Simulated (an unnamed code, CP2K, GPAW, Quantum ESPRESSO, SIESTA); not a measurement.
## One structure in several programs: MgCd2 (Cmcm, 6 atoms in the cell)

Self-consistent single point.

```
MgCd2
1.0
    1.56280    -8.06959     0.00000
    1.56280     8.06959     0.00000
    0.00000     0.00000     5.03348
Mg Cd
2 4
Direct
  0.44244   0.55756   0.25000
  0.55756   0.44244   0.75000
  0.10823   0.89177   0.25000
  0.89177   0.10823   0.75000
  0.77903   0.22097   0.25000
  0.22097   0.77903   0.75000
```

All programs got the same cell, k-point mesh and kind of occupations (in the unnamed code's words: kpoints.mp_grid.grid = 5 5 3; scf.occupations.method = gaussian; scf.occupations.width = 0.05 eV); potentials, basis and cutoffs are each program's usual ones.

```
code                                                                                                                                      model  pressure (GPa)  largest force (eV/Å)  k-points        cutoff
----------------  -----------------------------------------------------------------------------------------------------------------------------  --------------  --------------------  --------  ------------
CP2K                                                                 PBEsol, GPW, DZVP-MOLOPT-SR-GTH basis, GTH-PBE potentials (GTH_POTENTIALS)            0.23                 0.984        38  grid 1000 Ry
GPAW                                                                                      PBEsol, GPAW PAW datasets PBEsol (made by gpaw-setup)           -1.55                 0.106        18        850 eV
SIESTA            GGA PBEsol, numerical atomic orbitals TZP, PseudoDojo PBEsol standard norm-conserving potentials (rewritten from UPF to PSML)           -4.75                 0.348        38   grid 400 Ry
Quantum ESPRESSO                                                                           PBEsol, GBRV 1.5 ultrasoft (PBESOL) pseudopotentials           -1.40                 0.100        18         40 Ry
unnamed                                                                                                         PBEsol, PAW files made with PBE           -1.21                 0.101        18        420 eV
```

Size of the force on each atom (eV/Å): Sizes of forces hide their directions.

```
code                Mg1    Mg2    Cd3    Cd4    Cd5    Cd6
----------------  -----  -----  -----  -----  -----  -----
CP2K              0.984  0.984  0.109  0.109  0.126  0.126
GPAW              0.106  0.106  0.066  0.066  0.079  0.079
SIESTA            0.033  0.033  0.348  0.348  0.295  0.295
Quantum ESPRESSO  0.100  0.100  0.044  0.044  0.065  0.065
unnamed           0.101  0.101  0.061  0.061  0.075  0.075
```

The spread over the programs that give each value: pressure within 4.98 GPa; largest force within 0.884 eV/Å.

The starting cell comes from a database of computed structures (which also holds hypothetical and non-ambient phases and stackings), without a prior relaxation at this level. On the unnamed code's run: Without a gap this mesh is coarse (it stands for a supercell whose shortest vector is 15 Å).

Why do the programs differ, and what cannot be compared?

Differences of this kind can come from the potentials, where these differ, and from what each basis and cutoff leave unconverged. The valence holds different numbers of electrons (CP2K 68, GPAW 68, SIESTA 100, Quantum ESPRESSO 68, the unnamed code 100). The zero of total energies and Fermi levels follows the potentials and each program's conventions, so they are not compared here. CP2K and SIESTA use small atom-centred bases, whose incompleteness enters pressures, forces and empty levels differently from a plane-wave cutoff. The unnamed code's pressure is given at a fixed set of plane waves, as the other plane-wave codes print theirs. The programs reduce the same mesh by symmetry to different extents, which changes the work and not the result. In the pressure, CP2K (by 1.64) and SIESTA (by 3.35) lie more than 1 GPa from the median of the plane-wave programs. In the force vectors, CP2K (by 1.085) and SIESTA (by 0.287) lie more than 0.08 eV/Å from the median of the plane-wave programs. CP2K's force on Mg is nearly ten times theirs and points the opposite way: it is an artefact of that run's basis, potential or grid, which these rows can't tell apart, and not a force to relax the crystal with.

The shared mesh is coarse (it stands for a supercell whose shortest vector is 15 Å), so the values are not converged in it.

Left out of this page: ABINIT (failed or unconverged); Elk (not drawn, or without a comparable value); FLEUR (with a known weakness of the program).

Keys are those of the unnamed code.
